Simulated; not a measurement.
Cell of (GaN)1/(ZnO)7 wurtzite (10-10) superlattice on GaN, with its geometry taken from a PBE run:

```
CELL_PARAMETERS angstrom
      3.21813     0.00000     0.00000
      0.00000     5.24372     0.00000
      0.00000     0.00000    22.96524
ATOMIC_POSITIONS crystal
  Ga 0.00000 0.98981 0.00166
  N  0.00000 0.35909 0.00246
  Ga 0.50000 0.48981 0.03881
  N  0.50000 0.85909 0.03800
  Zn 0.50000 0.98763 0.11989
  O  0.50000 0.37938 0.12039
  Zn 0.00000 0.50001 0.16489
  O  0.00000 0.88102 0.16594
  Zn 0.00000 0.99983 0.24776
  O  0.00000 0.38148 0.24682
  Zn 0.50000 0.50081 0.29034
  O  0.50000 0.88162 0.29118
  Zn 0.50000 0.00061 0.37340
  O  0.50000 0.38176 0.37262
  Zn 0.00000 0.50072 0.41594
  O  0.00000 0.88173 0.41664
  Zn 0.00000 0.00072 0.49894
  O  0.00000 0.38177 0.49827
  Zn 0.50000 0.50072 0.54152
  O  0.50000 0.88177 0.54219
  Zn 0.50000 0.00072 0.62452
  O  0.50000 0.38173 0.62382
  Zn 0.00000 0.50061 0.66706
  O  0.00000 0.88176 0.66784
  Zn 0.00000 0.00081 0.75012
  O  0.00000 0.38162 0.74928
  Zn 0.50000 0.49983 0.79270
  O  0.50000 0.88148 0.79364
  Zn 0.50000 0.00001 0.87557
  O  0.50000 0.38102 0.87452
  Zn 0.00000 0.48763 0.92057
  O  0.00000 0.87938 0.92007
```

These are HSE06 (plane waves to 420 eV, PAW) values and carry that method's errors. Scalar-relativistic, without spin–orbit coupling. Its k-point mesh 5×3×1, Fermi–Dirac width 0.01 eV. HSE06 ran on meshes of its own (5×3×1); its edges and gaps are taken over the mesh and over extra points off it, mostly where PBE has its edges.

Question: Give the plane-averaged electrostatic potential energy of an electron along the normal (the smooth PAW potential), about its mean over the cell.

Answer: (z (Å), V (eV)): (0.000, -3.09); (0.287, -4.60); (0.574, -4.77); (0.718, -4.32); (1.005, -2.47); (1.292, 0.69); (1.579, 3.88); (1.866, 5.13); (2.009, 4.61); (2.297, 1.42); (2.584, -1.75); (2.871, -2.80); (3.014, -2.69); (3.301, -2.51); (3.588, -2.62); (3.875, -2.31); (4.162, 0.28); (4.306, 2.14); (4.593, 5.30); (4.880, 5.32); (5.167, 2.19); (5.454, -1.30); (5.598, -2.36); (5.885, -2.97); (6.172, -3.03); (6.459, -2.98); (6.603, -2.90); (6.890, -1.43); (7.177, 2.01); (7.464, 5.23); (7.751, 5.40); (7.894, 4.24); (8.181, 0.51); (8.468, -2.28); (8.755, -3.00); (9.043, -3.09); (9.186, -3.02); (9.473, -2.93); (9.760, -1.54); (10.047, 1.84); (10.191, 3.75); (10.478, 5.72); (10.765, 4.37); (11.052, 0.67); (11.339, -2.21); (11.483, -2.81); (11.770, -2.99); (12.057, -3.03); (12.344, -2.95); (12.631, -1.65); (12.774, -0.16); (13.061, 3.60); (13.349, 5.70); (13.636, 4.50); (13.779, 2.77); (14.066, -0.87); (14.353, -2.78); (14.640, -2.98); (14.927, -3.04); (15.071, -2.98); (15.358, -2.60); (15.645, -0.31); (15.932, 3.43); (16.219, 5.68); (16.363, 5.57); (16.650, 2.94); (16.937, -0.74); (17.224, -2.73); (17.367, -2.99); (17.655, -3.01); (17.942, -2.94); (18.229, -2.65); (18.516, -0.50); (18.659, 1.27); (18.946, 4.82); (19.233, 5.61); (19.520, 3.07); (19.808, -0.59); (19.951, -1.92); (20.238, -2.69); (20.525, -2.48); (20.812, -2.58); (20.956, -2.78); (21.243, -2.21); (21.530, 0.56); (21.817, 4.07); (22.104, 5.08); (22.248, 4.41); (22.535, 1.53); (22.822, -1.82)
